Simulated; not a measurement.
# BaTe: biaxial strain +1.67 %, plane normal [111], relaxed out of plane

Base system: BaTe in the rock salt structure (space group Fm-3m, No. 225; a = 7.0644 Å). Axes: x, y, z lie along the cube axes.

Modification: biaxial strain +1.67 %, plane normal [111], relaxed out of plane (Cartesian); in-plane vectors clamped, the third vector and the atoms free.

Method: PBE, PAW, cutoff 420 eV, no spin-orbit coupling. Γ-centred 8×8×8 mesh, Fermi–Dirac width 0.05 eV.

* **Volume per atom**: 44.81 Å³ (base 44.07 Å³)
* **Space group**: R-3m (No. 166) (base Fm-3m (No. 225))
* **Shortest interatomic distance**: 6.714 bohr (base 6.675 bohr)
* **Energy relative to the base (free energy F)**: +3.3 meV/atom
* **Band gap**: 1.61 eV (base 1.66 eV)
* **Gap character**: indirect, Γ → F
* **Smallest direct gap**: 1.99 eV (base 2.01 eV)
* **Electron mass**: 1.3 mₑ along k, 0.29 mₑ across (at X) (base 1.3 mₑ along k, 0.28 mₑ across (at X))
* **Hole mass**: 0.24 mₑ out of plane, 0.59 mₑ in plane (at Γ)
* **Valence-band top at Γ (three highest levels, from the VBM)**: 0.00, -0.10, -0.10 eV (base 0.00, 0.00, 0.00 eV)
* **Out-of-plane strain**: -1.63 %
* **Ratio −ε⊥/ε∥**: 0.98
* **Mean in-plane stress (compression positive)**: -0.7 GPa

Final structure (turned so that z lies along the plane normal):

```yaml
crystal:
  lattice:
    - [5.07872, 0.00000, 0.00000]
    - [2.53936, 4.39830, 0.00000]
    - [2.53936, -1.46610, 4.01211]
  atoms:
    - { symbol: Ba, position: [0.00000, 0.00000, 0.00000] }
    - { symbol: Te, position: [0.00000, 0.50000, 0.50000] }
```

With Te present, leaving out spin-orbit coupling can change the band edges. Masses are band curvatures over ±0.01 Å⁻¹ around the edge. Along k means along the line from Γ to the band edge. Stability against distortions was not tested. Labels are those of the standard path for the cell's own space group.
